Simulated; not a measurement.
Functionals compared on H on the 1x1 (0001) surface of Ti3Al (cut with top plane Al + 3 Ti), one in a 1x1 cell, started at the site 'top Ti', in the program (plane waves, PAW). The structure was relaxed with PBE; the other rows are single points on it, each with its references at the same level. Cutoff 420 eV (500 eV for r2SCAN).

Host crystal: Ti3Al, a metal or without a clear band gap (PBE).

Model: 17-atom slab, 7.1 Å thick at the start under the adsorbate (thin: gaps and levels are the slab's own), 6x6x1 mesh, Fermi-Dirac 0.1 eV, dipole correction, 8 atoms held, the rest relaxed; held to the start's symmetry, so lower structures may exist; no spin, no spin-orbit, no U, no dispersion correction. At the end it is bonded to 3 Ti. In PBE it is, or lies within 0.03 eV of, the lowest of the starts that converged. These notes are the PBE run's. Adsorption energies are against ½ H2(g). A negative adsorption energy means that the adsorbate is more stable on the surface than in its reference.

| functional | adsorption energy (eV) | work function of the top face (eV) | change of the work function (eV) | rough cost of the single point |
|---|---|---|---|---|
| PBE | -1.20 | 4.33 | 0.03 | – |
| RPBE | -1.08 | 4.21 | 0.02 | about 70 core-seconds (a rough figure) |
| r2SCAN | -1.35 | 4.35 | -0.01 | about 120 core-seconds (a rough figure) |

The program is an electronic-structure code.
